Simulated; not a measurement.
The reference is MoSe₂ in the 2H-MoS2 type structure (space group P6_3/mmc, No. 194; layered, stacked along the Cartesian z axis).

```
MoSe2
1.0
    3.27700     0.00000     0.00000
   -1.63850     2.83796     0.00000
    0.00000     0.00000    12.73101
Mo Se
2 4
Direct
  0.33333   0.66667   0.25000
  0.66667   0.33333   0.75000
  0.33333   0.66667   0.61852
  0.66667   0.33333   0.11852
  0.66667   0.33333   0.38148
  0.33333   0.66667   0.88148
```

Cartesian axes are those of the cell as printed.

All numbers come from PBE-D3(BJ) (plane waves to 420 eV, PAW, without spin-orbit coupling), earlier PAW set.

For the base:

The pressure comes out as -0.01 GPa and the hole mass is 1.6 mₑ along c, 0.75 mₑ across (at Γ). The band gap comes out as 0.74 eV and the gap character is indirect, Γ → K–Γ (47 % along).

Modification: compressive biaxial strain of 4.75 % in the plane normal to [001], as in epitaxy on a mismatched substrate; the out-of-plane cell vector and the atoms relax.

Predict the new out-of-plane strain, pressure, hole mass, band gap and gap character.

The out-of-plane strain amounts to +2.04 %; the pressure (mean of the normal stresses, compression positive) increases by 8.404 GPa (-0.01 GPa → 8.40 GPa); the hole mass goes from 1.6 mₑ along c, 0.75 mₑ across (at Γ) to 0.78 mₑ out of plane, 0.83 mₑ in plane (at K); the band gap falls by 0.04 eV (0.74 eV → 0.70 eV); the gap character becomes indirect, K → K–Γ (44 % along) (base: indirect, Γ → K–Γ (47 % along)).

Effective masses come from finite differences of ±0.01 Å⁻¹. Whether these cells are dynamically stable was not tested.

The program is a code for electronic structure.
